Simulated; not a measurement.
## What electrons 7.0×10^21 cm⁻³ does to GaN

Base system: GaN (space group Pnma, No. 62; a = 6.0645 Å, b = 3.2955 Å, c = 5.4089 Å).

Modification: electron doping at 7.0×10^21 cm⁻³ (0.757 per cell), with a uniform compensating background at fixed cell and a 300 K Fermi–Dirac width.

Calculations: PBE/PAW, without spin-orbit coupling. Settings: 8×14×9 k-points, 0.0259 eV Fermi–Dirac smearing.

Gap between the host's bands: 1.37 eV (base 1.61 eV)
Gap character: direct at Γ (base direct at Γ)
Largest internal atomic displacement: 0.043 Å
Fermi level relative to the doped band's edge (positive inside the band; to 0.05 eV): +2.35 eV

Carriers are added with a uniform compensating background; total energy and stress of such cells depend on the potential's zero and are not compared. Relaxations keep the symmetry of their start, so a distortion to a lower symmetry or another phase is not found. This is not the ambient-pressure structure of GaN.
